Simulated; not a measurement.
## Effort and miss along a sweep of kpoints.mp_grid.grid: WC (P1, 2 atoms in the cell)

```
WC
1.0
    2.91659     0.00000     0.00000
   -1.45829     2.52584     0.00000
    0.00000     0.00000     2.83944
W C
1 1
Direct
  0.99433   0.99532   0.00464
  0.67234   0.33801   0.49536
```

Method: PBE (plane waves, PAW).

Base settings: kpoints.mp_grid.grid = 10 10 9; hamiltonian.xc = pbe; hamiltonian.pseudopotentials = {kind: paw} (the program's default PAW files); scf.occupations.method = fermi_dirac; scf.occupations.width = 0.1 eV.

Misses are taken against the tightest run, 32 32 28, which need not be fully converged itself. The energy is the free energy per atom.

The count of work is k-points × plane waves × bands × iterations; it is no time, and leaves out set-up, grids and terms that scale otherwise. Core times come from one kind of shared machine and are given to one figure; runs under 30 s give none.

The starting cell comes from a database of computed structures (which also holds hypothetical and non-ambient phases and stackings), without a prior relaxation at this level. Its atoms were displaced at random from the sites of space group no. 187. Spin polarisation is off. The program's pressure includes its estimate of the finite-basis (Pulay) stress.

The runs (kpoints.mp_grid.grid): 1 1 1 | 2 2 2 | 3 3 3 | 4 4 4 | 5 5 5 | 6 6 5 | 7 7 6 | 9 9 8 | 10 10 9 | 12 12 11 | 14 14 13 | 17 17 15 | 20 20 18 | 25 25 23 | 32 32 28.

Which is the coarsest setting among those run that, with all tighter ones, holds the energy within 20 meV/atom of the reference, and what does it save?

5 5 5, off by 6.1 meV/atom; it needs 0.0044 of the reference's count of work.

Which is the coarsest setting among those run that, with all tighter ones, holds the energy within 1 meV/atom of the reference, and what does it save?

12 12 11, off by 0.52 meV/atom; it needs 0.055 of the reference's count of work. The coarser 9 9 8 also lies inside, but a setting between leaves the range again, so that is luck.

What does the step from 4 4 4 to 6 6 5 buy?

It takes the miss in the energy from 26 to 1.5 meV/atom, for 2.6 times the count of work.

| kpoints.mp_grid.grid | energy less reference (meV/atom) | pressure less reference (GPa) | largest difference in the force on any atom (eV/Å) | count of work / reference | core time / reference (rough) |
|---|---|---|---|---|---|
| 1 1 1 | 1959.29 | 9.09 | 0.191 | 8.1e-5 | – |
| 2 2 2 | 423.28 | 3.96 | 0.321 | 0.00065 | – |
| 3 3 3 | 151.80 | 4.85 | 0.045 | 0.00098 | – |
| 4 4 4 | 26.46 | 0.47 | 0.094 | 0.0025 | – |
| 5 5 5 | 6.13 | 0.31 | 0.073 | 0.0044 | – |
| 6 6 5 | 1.47 | 0.07 | 0.024 | 0.0064 | – |
| 7 7 6 | 3.55 | 0.33 | 0.009 | 0.010 | – |
| 9 9 8 | -0.46 | 0.02 | 0.003 | 0.023 | – |
| 10 10 9 | -1.32 | -0.01 | 0.009 | 0.032 | – |
| 12 12 11 | -0.52 | 0.01 | 0.006 | 0.055 | – |
| 14 14 13 | -0.08 | 0.00 | 0.004 | 0.089 | 0.09 |
| 17 17 15 | -0.05 | -0.01 | 0.001 | 0.15 | 0.1 |
| 20 20 18 | 0.02 | 0.00 | 0.000 | 0.25 | 0.2 |
| 25 25 23 | 0.00 | 0.00 | 0.000 | 0.50 | 0.5 |
| 32 32 28 | 0.00 | 0.00 | 0.000 | 1.0 | 1 |

Keys are those of the program.
